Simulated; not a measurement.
**Habitual settings against a tight run: CdSe (P6_3mc, 4 atoms in the cell)**

Self-consistent single point.

```
CELL_PARAMETERS angstrom
      4.34609     0.00000     0.00000
     -2.17305     3.76382     0.00000
      0.00000     0.00000     7.08984
ATOMIC_POSITIONS crystal
  Cd 0.66667 0.33333 0.49995
  Cd 0.33333 0.66667 0.99995
  Se 0.66667 0.33333 0.87591
  Se 0.33333 0.66667 0.37591
```

Level of theory: LDA (PW92), PAW files made with PBE (plane waves).

Base settings: basis.ecutwfc = 420 eV; kpoints.mp_grid.grid = 9 9 5; hamiltonian.xc = lda; hamiltonian.pseudopotentials = {kind: paw} (the program's default PAW files); scf.occupations.method = fixed.

Tight run (finer mesh or higher cutoff; not a proven limit): basis.ecutwfc: 420 eV → 590 eV; kpoints.mp_grid.grid: 9 9 5 → 13 13 7; scf.convergence.dr2_threshold: default (1e-07 eV) → 1e-09 eV. It gave top of the valence band (on the code's own zero) 6.55 eV; gap on the k-point mesh 0.33 eV; pressure -3.30 GPa.

Quick runs, as changes from the base:
- A: the base itself
- B: basis.ecutwfc: 420 eV → 210 eV; kpoints.mp_grid.grid: 9 9 5 → 8 8 8; hamiltonian.xc: lda → pbesol; scf.occupations.method: fixed → gaussian; scf.occupations.width: default → 0.2 eV [PBEsol]
- C: basis.ecutwfc: 420 eV → 250 eV; kpoints.mp_grid.grid: 9 9 5 → 1 1 1; scf.occupations.method: fixed → cold; scf.occupations.width: default → 0.5 eV
- D: basis.ecutwfc: 420 eV → 335 eV; kpoints.mp_grid.grid: 9 9 5 → 2 2 2; scf.convergence.dr2_threshold: default (1e-07 eV) → 0.001 eV
- E: basis.ecutwfc: 420 eV → 210 eV; kpoints.mp_grid.grid: 9 9 5 → 4 4 4; scf.occupations.method: fixed → methfessel_paxton; scf.occupations.width: default → 0.136 eV
- F: kpoints.mp_grid.grid: 9 9 5 → 3 3 3; hamiltonian.xc: lda → hse06 [HSE06]

Energies are extrapolated to zero smearing width, which holds to low order in the width alone.

Dashes: energy of B, F, another energy zero; gap of B, C, E, left out as unsure on this mesh or at this smearing; count of F, another kind of functional, whose work the count does not hold.

Gaps are read on each run's own mesh, which may miss the band edges.

† marks runs with another functional, U, potentials or spin treatment: their distance from the tight run is not a convergence error alone.

The count of work is k-points × plane waves × bands × iterations; it is no time. 

Pressures in the table are the program's without its Pulay estimate, at a fixed set of plane waves; the tight run's value above holds the estimate.

The starting cell comes from a database of computed structures (which also holds hypothetical and non-ambient phases and stackings), without a prior relaxation at this level. In the base run, with a pressure of about -3 GPa the cell is away from its equilibrium volume at this level.

```tsv
run	energy less tight (meV/atom)	pressure less tight (GPa)	largest miss in a force vector (eV/Å)	gap on the mesh less tight (eV)	count of work / tight
A	1.0	-0.01	0.000	0.000	0.21
B†	–	-115.72	0.010	–	0.099
C	3418.3	0.99	2.183	–	0.0038
D	295.1	1.34	0.249	-0.131	0.010
E	3811.7	-117.54	0.016	–	0.024
F†	–	3.62	0.045	1.235	–
```

Among the runs at the tight run's level, the energy misses run from 1.0 to 3811.7 meV/atom.

Left out of this page: 1 run of the series with a known weakness of the program.

Keys are those of the program.
